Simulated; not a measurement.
Results of PBEsol (PAW) for Na₃SbSe₄ (I-43m, No. 217, 8 atoms in the cell; start COD 7222865).

Numerical settings: plane-wave cutoff 520 eV, 6×6×6 k mesh, Fermi–Dirac smearing 0.01 eV, scalar-relativistic PAW data made under PBE.

Cell (measured lattice):

```cif
data_Na3SbSe4
_chemical_formula_sum 'Sb1 Se4 Na3'
_space_group_name_H-M_alt 'P 1'
_space_group_IT_number 1
_cell_length_a 6.49606
_cell_length_b 6.49606
_cell_length_c 6.49606
_cell_angle_alpha 109.471
_cell_angle_beta 109.471
_cell_angle_gamma 109.471
loop_
_space_group_symop_operation_xyz
  'x, y, z'
loop_
_atom_site_label
_atom_site_type_symbol
_atom_site_fract_x
_atom_site_fract_y
_atom_site_fract_z
_atom_site_occupancy
Sb1 Sb 0.00000 0.00000 0.00000 1
Se1 Se 0.38040 0.38040 0.38040 1
Se2 Se 0.61960 0.00000 0.00000 1
Se3 Se 0.00000 0.00000 0.61960 1
Se4 Se 0.00000 0.61960 0.00000 1
Na1 Na 0.00000 0.50000 0.50000 1
Na2 Na 0.50000 0.00000 0.50000 1
Na3 Na 0.50000 0.50000 0.00000 1
```

Q: Estimate the band gap and Γ–Γ gap that the calculation returns.

A: 
band gap: 1.15 eV
Γ–Γ gap: 1.89 eV

Note: the file's cell can be that of a phase stable at another temperature; cell and atoms aren't relaxed at this level (largest force component 0.22 eV/Å).

Spin–orbit coupling is not included; with these elements it can move the gap by several tenths of an eV or more.

Computing time: very roughly 100 core-seconds.
